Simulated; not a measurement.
# A computed series for Ga2S3: response to strain

The parent structure is Ga2S3 (space group P-3m1, No. 164; a = 3.5678 Å, c = 10.0670 Å). Axes: x lies along a and z along c of the hexagonal cell.

Atoms relax in every strained cell; under biaxial strain the out-of-plane vector relaxes too.

Computed with plane-wave PAW DFT at the PBE level (unnamed code 420 eV), no spin-orbit coupling.

```csv
variant,band gap,shortest interatomic distance
base,0.53 eV,2.358 Å
"biaxial strain −4.75 %, plane normal [001]",0.23 eV,2.311 Å
"biaxial strain −1.46 %, plane normal [001]",0.46 eV,2.343 Å
"biaxial strain +4.00 %, plane normal [001]",0.47 eV,2.403 Å
"biaxial strain +4.08 %, plane normal [001]",0.46 eV,2.404 Å
isotropic strain −0.99 %,0.47 eV,2.347 Å
isotropic strain −0.92 %,0.48 eV,2.348 Å
uniaxial strain ε_xx = −0.77 %,0.48 eV,2.352 Å
tensor shear ε_yz = +0.63 %,0.53 eV,2.358 Å
```

Relaxations can't break the symmetry they start with, and stability was not tested. The base is a generated model structure; Ga2S3 need not exist in this form. It is layered, and PBE without a dispersion correction tends to leave the layers too far apart, and so c too long. A zero or small gap at this level can be the functional's error rather than a property of the material.
